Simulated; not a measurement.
Input:

Host crystal: rock-salt TiN, a metal or without a clear band gap (PBE).

End structure of a 2x2 cell of the (100) surface of rock-salt TiN (cut with top plane N + Ti):

```yaml
crystal:
  lattice:
    - [6.00603, 0.00000, 0.00000]
    - [0.00000, 6.00603, 0.00000]
    - [0.00000, 0.00000, 25.50000]
  atoms:
    - { symbol: N, position: [0.00000, 0.00000, 0.37332] }
    - { symbol: N, position: [0.00000, 0.50000, 0.37332] }
    - { symbol: N, position: [0.50000, 0.00000, 0.37332] }
    - { symbol: N, position: [0.50000, 0.50000, 0.37332] }
    - { symbol: Ti, position: [0.25000, 0.25000, 0.37990] }
    - { symbol: Ti, position: [0.25000, 0.75000, 0.37990] }
    - { symbol: Ti, position: [0.75000, 0.25000, 0.37990] }
    - { symbol: Ti, position: [0.75000, 0.75000, 0.37990] }
    - { symbol: N, position: [0.25000, 0.25000, 0.45741] }
    - { symbol: N, position: [0.25000, 0.75000, 0.45741] }
    - { symbol: N, position: [0.75000, 0.25000, 0.45741] }
    - { symbol: N, position: [0.75000, 0.75000, 0.45741] }
    - { symbol: Ti, position: [0.00000, 0.00000, 0.45964] }
    - { symbol: Ti, position: [0.00000, 0.50000, 0.45964] }
    - { symbol: Ti, position: [0.50000, 0.00000, 0.45964] }
    - { symbol: Ti, position: [0.50000, 0.50000, 0.45964] }
    - { symbol: N, position: [0.00000, 0.00000, 0.54259] }
    - { symbol: N, position: [0.00000, 0.50000, 0.54259] }
    - { symbol: N, position: [0.50000, 0.00000, 0.54259] }
    - { symbol: N, position: [0.50000, 0.50000, 0.54259] }
    - { symbol: Ti, position: [0.25000, 0.25000, 0.54036] }
    - { symbol: Ti, position: [0.25000, 0.75000, 0.54036] }
    - { symbol: Ti, position: [0.75000, 0.25000, 0.54036] }
    - { symbol: Ti, position: [0.75000, 0.75000, 0.54036] }
    - { symbol: N, position: [0.25000, 0.25000, 0.62668] }
    - { symbol: N, position: [0.25000, 0.75000, 0.62668] }
    - { symbol: N, position: [0.75000, 0.25000, 0.62668] }
    - { symbol: N, position: [0.75000, 0.75000, 0.62668] }
    - { symbol: Ti, position: [0.00000, 0.00000, 0.62010] }
    - { symbol: Ti, position: [0.00000, 0.50000, 0.62010] }
    - { symbol: Ti, position: [0.50000, 0.00000, 0.62010] }
    - { symbol: Ti, position: [0.50000, 0.50000, 0.62010] }
```

Slab: 32 atoms, 6.5 Å thick at the start (thin: gaps and levels are the slab's own); k 5x5x1, smearing 0.1 eV, dipole-corrected; 16 atoms held, the rest relaxed; start symmetry kept, larger cells not searched; no spin, no spin-orbit, no U.

### Question
Predict the work function of the top face from PBE.

### Answer
2.82 eV
